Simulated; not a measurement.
Worked sum: surface energy of the Sn(100) slab, the mean of its two faces

Consider the surface energy of the Sn(100) slab, the mean of its two faces. Reaction: 20 Sn (white tin) → cell A.

A: a slab of Sn (white tin, I4₁/amd) cut along (100), 20 atoms, rectangular cell of 5.95 × 3.22 Å (19.1 Å²), symmetry Pmna within 0.02 Å, 26.7 Å thick under 16 Å of vacuum, in-plane vectors held at the crystal's; planes from bottom to top: Sn2 × 10; all atoms within 0.5 Å of the crystal's sites, in a cell too small to show a reconstruction; spin state with PBE: run without spin.

Method: PAW, neutral cells at 0 K with nuclei at rest, on structures from PBE. The program runs with its PAW set soft_1. Other levels take these structures. The lattices are those relaxed with PBE, so at other levels the solids can be strained, which adds to the spread. Larger cells are relaxed from a start prepared with the learned potential CHGNet till forces fall under 0.03 eV/Å, which some starts already meet. A dispersion term (D3(BJ), or D4 for r2SCAN) was computed beside these levels and is taken off wherever the name lacks it. Space groups of crystals are read within 0.01 Å. Spin-orbit coupling is left out.

Total energies of the cells in eV, at zero smearing width. They compare only within one column; the weights balance every element.

```
cell             atoms  weight         r2SCAN     PBE+D3(BJ)
---------------  -----  ------  -------------  -------------
A: Sn(100) slab     20      +1  -120770.35676  -120490.83842
Sn (white tin)       2     −10   -12077.14628   -12049.23547
```

r2SCAN: (-120770.35676) − 10 × (-12077.14628) = 1.1061 eV; dividing by 2 × 19.124 Å² and converting at 16.022 J/m² per eV/Å² gives 0.46 J/m².

PBE+D3(BJ): (-120490.83842) − 10 × (-12049.23547) = 1.5163 eV; dividing by 2 × 19.124 Å² and converting at 16.022 J/m² per eV/Å² gives 0.64 J/m².
